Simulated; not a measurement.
Alloy series in HfO2

Consider HfO₂ in the fluorite structure (space group Fm-3m, No. 225; a = 5.044 Å).

The other end (x = 1) is ZrO2 in the fluorite structure (space group Fm-3m, No. 225): 10.82 Å³/atom, gap 3.33 eV; this end may not be an ambient phase.

Zr replaces a fraction x of Hf; each row is one arrangement (x, atoms in the cell, starting space group or random), fully relaxed.

All numbers come from PBEsol, spin-orbit coupling left out.

Candidates:
(a) x(Zr) = 0.25, 12 atoms, Pm-3m
(b) x(Zr) = 0.333, 9 atoms, I4/mmm
(c) x(Zr) = 0.667, 9 atoms, Immm
(d) x(Zr) = 0.5, 12 atoms, C2/m

Before the change:

| Property | Result |
|---|---|
| Band gap | 3.69 eV |

Q: Order them by band gap, lowest first.

A: (a) x(Zr) = 0.25, 12 atoms, Pm-3m (3.37 eV), (c) x(Zr) = 0.667, 9 atoms, Immm (3.39 eV), (d) x(Zr) = 0.5, 12 atoms, C2/m (3.45 eV), (b) x(Zr) = 0.333, 9 atoms, I4/mmm (3.48 eV)

Each cell is one ordered arrangement of few atoms, which overstates ordering effects compared with a random alloy. With Hf present, leaving out spin-orbit coupling can change the band edges. Whether these cells are dynamically stable was not tested. This is not the structure that HfO2 has at room temperature and ambient pressure. This is not the structure that ZrO2 has at room temperature and ambient pressure.
